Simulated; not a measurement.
Run on Na₂Te (antifluorite, Fm-3m, lowered to I4mm by displacing the Te atom; 3 atoms in the cell): relaxation of the atoms.

Method: LDA (PW92), default PAW files made with PBE (plane waves).

The change in words: one atom moved by 0.15 angstrom; relax: default → atoms; relax.f_tol: default → 0.2 eV/Å. Reference geometry:
```
CELL_PARAMETERS angstrom
      0.00000     3.64388     3.64388
      3.64388     0.00000     3.64388
      3.64388     3.64388     0.00000
ATOMIC_POSITIONS crystal
  Na 0.25000 0.25000 0.25000
  Na 0.75000 0.75000 0.75000
  Te 0.00000 0.00000 0.00000
```

Reference input (self-consistent single point, DFT, LDA (PW92), plane waves, default PAW files made with PBE): basis.ecutwfc = 420 eV; kpoints.mp_grid.grid = 6 6 6; hamiltonian.xc = lda; hamiltonian.pseudopotentials = {kind: paw} (the program's default PAW files); scf.occupations.method = fermi_dirac; scf.occupations.width = 0.02 eV. This run's input differs from it in these lines:

Input:
```diff
@@ -9,3 +9,3 @@
     - { symbol: Na, position_ang: [5.46581850, 5.46581850, 5.46581850] }
-    - { symbol: Te, position_ang: [0.00000000, 0.00000000, 0.00000000] }
+    - { symbol: Te, position_ang: [0.00000000, 0.00000000, 0.14999664] }
 basis:
@@ -23,2 +23,4 @@
     width: 0.02
+relax:
+  f_tol: 0.2
 output:
```

The program printed (abridged):

```
   [... SCF lines of the steps left out ...]
relax step   1: F+E_penalty+E_count = -9763.14353655 eV  Δ(F+E_penalty+E_count) = +0.000e0 eV  max|allowed force component| = 2.915e-1 eV/Å  Δτ_max = 0.0000 Å  (6 SCF iters, dr2 threshold 1.00e-4 eV, accepted)
relax step   2: F+E_penalty+E_count = -9763.16014464 eV  Δ(F+E_penalty+E_count) = -1.661e-2 eV  max|allowed force component| = 1.435e-1 eV/Å  Δτ_max = 0.0509 Å  (5 SCF iters, accepted)
the relaxation is at rest under the 8 symmetry operations that the run kept from its start: a minimum is not shown …
Stability not checked: this state was not tested for a lower state beside it, because too few of the mixer's solves of this state at the end of the SCF gave a …
Free energy (F): -9763.160145 eV
Internal energy: -9763.160145 eV  (E = F + TS)
E sigma→0 (E₀):  -9763.160145 eV
Fermi energy:    3.505090 eV
--- Forces (eV/Å), atoms counted from 1 ---
  atom   1  Na     0.00000000    -0.00000000     0.07176089
  atom   2  Na    -0.00000000     0.00000000     0.07176089
   [... lines left out ...]
  F+E_penalty+E_count = -9763.16014464 eV   max|allowed force component| = 1.435e-1 eV/Å
  atoms:
    - { symbol: Na, position: [0.2534907285098348, 0.2534907285098348, 0.2465092714901651] }
    - { symbol: Na, position: [0.7534907285098347, 0.7534907285098347, 0.7465092714901649] }
    - { symbol: Te, position: [0.013600543645006576, 0.013600543645006576, -0.013600543645006576] }
```

The run met its loose force threshold of 0.2 eV/Å after two steps, with Te still well off its site in the antifluorite structure.  The full log also holds: “iter 4 did not close the SCF: its close was put off for the readings that it lacked (scf_convergence_deferred on its scf_iter line)”. The full log also holds: “iter 5 did not close the SCF: its close was put off for the readings that it lacked (scf_convergence_deferred on its scf_iter line)”.

Summary of the result:
```
Item                                                     Result
------------------------------------------------  -------------
Free energy E − TS (on the zero of these files)   -9763.1601 eV
Top of the valence band (on the code's own zero)        2.56 eV
Gap on the k-point mesh                                 1.86 eV
Pressure                                              -1.40 GPa
Largest force (vector length)                        0.143 eV/Å
Relaxation steps                                              2
```

The starting cell comes from a database of computed structures (which also holds hypothetical and non-ambient phases and stackings), without a prior relaxation at this level. Its lattice was rescaled by up to half a per cent. For this run, on top of that: one atom moved by 0.15 angstrom. Spin-orbit coupling is off. The end is not a minimum: forces of up to 0.143 eV/Å are left, which still push Te back towards its antifluorite site. The symmetry kept from the start allows that return; a tighter relax.f_tol is needed to complete it. The program's pressure includes its estimate of the finite-basis (Pulay) stress.
